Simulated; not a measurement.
Take Ge in the diamond structure (space group Fd-3m, No. 227) as the base.

```
Ge
1.0
    0.00000     2.88061     2.88061
    2.88061     0.00000     2.88061
    2.88061     2.88061     0.00000
Ge
2
Cartesian
  0.00000   0.00000   0.00000
  1.44030   1.44030   1.44030
```

Cartesian axes are those of the cell as printed.

The values are results of plane-wave PAW DFT at the PBE level (unnamed code 420 eV), without spin-orbit coupling, not measurements.

Strains are applied to the cell and any free atomic positions relax; under biaxial strain the out-of-plane vector relaxes too.

One change was made to it. Results:

```json
[
 {"quantity": "pressure (mean of the normal stresses, compression positive)", "base": "0.0 GPa", "after": "2.0 GPa"},
 {"quantity": "energy relative to the base (free energy F)", "base": "0 meV/atom", "after": "+11 meV/atom"},
 {"quantity": "shortest interatomic distance", "base": "2.495 Å", "after": "2.469 Å"}
]
```

Task: Which change produced these results?
A. biaxial strain +1.70 %, plane normal [001], relaxed out of plane
B. isotropic strain −5.25 %
C. biaxial strain −2.41 %, plane normal [001], relaxed out of plane
D. uniaxial strain ε_xx = +0.30 %

Result: C, biaxial strain −2.41 %, plane normal [001], relaxed out of plane. For comparison, the energy relative to the base in the other runs: isotropic strain −5.25 % gives +134 meV/atom; uniaxial strain ε_xx = +0.30 % gives +0.1 meV/atom; biaxial strain +1.70 %, plane normal [001], relaxed out of plane gives +4.6 meV/atom.

A case with no gap was solved on a k-mesh chosen for an insulator, which is coarse for it. Whether these cells are dynamically stable was not tested.
